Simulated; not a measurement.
The slab is Si(100) surface of dimers buckled in the p(2x2) pattern, one row of 4 dimers, 5 layers, bottom layer H-capped and fixed; cell 7.7 x 15.3 Å; H adsorbed with H on the dimer's other atom; about 6 Å thick over the host's atoms, 24 atoms held; the lower dihydride is canted and the layers over it are shifted sideways by a few tenths of an Å, alike in all states. The numbers are results of PBE-D3(BJ) (plane waves to 420 eV, PAW), not measurements. Sampling: 2x1x1 k points. The slab states were run without spin polarisation. Results hold for this slab, coverage and mesh. No zero-point or entropy terms are included. Each state was relaxed from one prepared geometry.

End state of this step: two adsorbed atoms pair up and leave as H2 (intradimer). Atoms near the product:

```csv
atom,x (Å),y (Å),z (Å)
Si(7),4.689,6.290,6.410
Si(28),1.546,8.325,7.935
Si(30),3.795,8.321,7.187
Si(34),4.680,10.349,6.418
H(56),5.461,8.252,9.462
H(57),4.775,8.239,9.777
```

### Question
What energy does it take to move H2 into the gas, one a cell, with the surface relaxed behind it, and what are its closest contacts before it leaves?

### Answer
0.10 eV. Its closest contacts to the rest of the cell: H(57)...Si(30) 2.77 Å, H(56)...Si(30) 2.82 Å, H(56)...Si(7) 3.71 Å.
